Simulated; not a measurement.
**NaScTl2F6: element substitutions**

Base system: NaScTl2F6 (space group Fm-3m, No. 225; a = 8.5744 Å; a cell from a computed database, its experimental status unchecked).

Each row replaces one element on all its sites; cell and atoms are relaxed.

Calculations: r2SCAN, no spin-orbit coupling.

```csv
variant,band gap,volume per atom
base,4.97 eV,15.76 Å³
Sc → Y,4.97 eV,17.07 Å³
Tl → Bi,zero,16.50 Å³
Tl → Al,3.18 eV,15.31 Å³
```

The magnetic state is the one reached from the starting moments; the real material's order can differ, and small cells can't hold many antiferromagnetic ones. Spin-orbit coupling, missing from the scalar runs, can matter with Tl. Stability against distortions was not tested. As relaxed here, NaYTl2F6, NaScBi2F6 and NaScAl2F6 are hypothetical phases, not in the database extracts checked. Spin-polarised in the final run: NaScBi2F6; the other runs are not.
